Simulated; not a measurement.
A periodic cell of ZrN (rock salt) whose third vector is tilted, so that it holds one planar fault; atoms relaxed along the normal.

```
CELL_PARAMETERS angstrom
      3.24930     0.00000     0.00000
     -1.62465     2.81397     0.00000
      2.16620     0.00000    15.91824
ATOMIC_POSITIONS crystal
  Zr 0.37022 0.00000 0.94466
  N  0.85755 0.00000 0.21367
  Zr 0.24467 0.66667 0.13299
  N  0.08157 0.66667 0.37765
  Zr 0.46990 0.33333 0.29515
  N  0.62912 0.33333 0.05631
  Zr 0.69340 0.00000 0.45989
  N  0.53086 0.00000 0.70370
  Zr 0.91920 0.66667 0.62119
  N  0.75516 0.66667 0.86726
  Zr 0.14219 0.33333 0.78672
  N  0.30614 0.33333 0.54079
```

k-points: Γ-centred 14×14×3 mesh; occupations: Fermi-Dirac, 0.10 eV; spin polarisation not allowed. No spin-orbit coupling.

Problem. By how much is the crystal slipped, and what fault energy does the program with PBE give against the unslipped cell?

Solution. On the {111} plane the upper crystal moved by 8/12 of 1/2<110>, a shift of (2.17, 0.00) Å; the fault energy is 2040 mJ/m² at the held height of the stack.
